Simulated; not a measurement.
# CdI2 (P3m1, No. 156, 18 atoms in the cell; start mp-570781; a measured phase of this formula has another space group)

Method: PBE-D3(BJ) (PAW).

Cell: relaxed at this level.

- interlayer binding energy: 14.0 meV/Å²
- layer repeat distance: 6.827 Å
- gap between the layers: 3.367 Å

Note: a polar monolayer was run without dipole correction; the relaxation could not lower the start's symmetry, so the cell can be a saddle point above a distorted one.

Spin–orbit coupling is not included.

Computed values are for the static lattice.

The result took very roughly 22 core-minutes.

A start named mp-… is a Materials Project structure, which need not be a measured phase.
